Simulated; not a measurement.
Consider the following.

```
P
1.0
    3.40244     0.00000     0.00000
    1.70122     2.94660     0.00000
    1.70122    -0.98220     2.95206
P
2
Direct
  0.53153   0.23423   0.70270
  0.46847   0.76577   0.29730
```

No spin polarisation.

The values are results of PBEsol, spin-orbit coupling left out, not measurements. Settings: 20×20×20 k-points, 0.1 eV Fermi–Dirac smearing.

Estimate the space group.

R-3m (No. 166).

Estimate the band gap.

Zero.

What pressure (mean of the normal stresses, compression positive) does the calculation give?

1.7 GPa.

The cells carry an imposed strain or load. Stability against distortions was not tested. The cell was made from P (space group R-3m, No. 166; a cell from a computed database, its experimental status unchecked) by this change: biaxial strain −1.10 %, plane normal [001], relaxed out of plane. This is not the structure that P has at room temperature and ambient pressure.
